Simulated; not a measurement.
Base system: BaHfO$_{3}$ in the cubic perovskite structure (space group Pm-3m, No. 221; a = 4.206 Å). Axes: x, y, z lie along the cube axes.

All numbers come from Kohn–Sham DFT with the PBE functional, run with PAW and 420 eV plane waves, scalar-relativistic without spin-orbit coupling.

Strains are applied to the cell and any free atomic positions relax; under biaxial strain the out-of-plane vector relaxes too.

One change was made to it. Results:

```json
[
 {"quantity": "electron mass", "base": "–", "after": "0.52 mₑ out of plane, 0.47 mₑ in plane (at Γ)"},
 {"quantity": "band gap", "base": "3.62 eV", "after": "3.42 eV"},
 {"quantity": "shortest interatomic distance", "base": "2.103 Å", "after": "2.117 Å"}
]
```

### Question
What was done to the base?
(A) biaxial strain +2.00 %, plane normal [111], relaxed out of plane
(B) biaxial strain +1.50 %, plane normal [111], relaxed out of plane
(C) biaxial strain +2.50 %, plane normal [111], relaxed out of plane

### Answer
B, biaxial strain +1.50 %, plane normal [111], relaxed out of plane. For comparison, the band gap in the other runs: biaxial strain +2.00 %, plane normal [111], relaxed out of plane gives 3.35 eV; biaxial strain +2.50 %, plane normal [111], relaxed out of plane gives 3.27 eV.

With Hf present, leaving out spin-orbit coupling can change the band edges. Masses are band curvatures over ±0.01 Å⁻¹ around the edge. Stability against distortions was not tested.
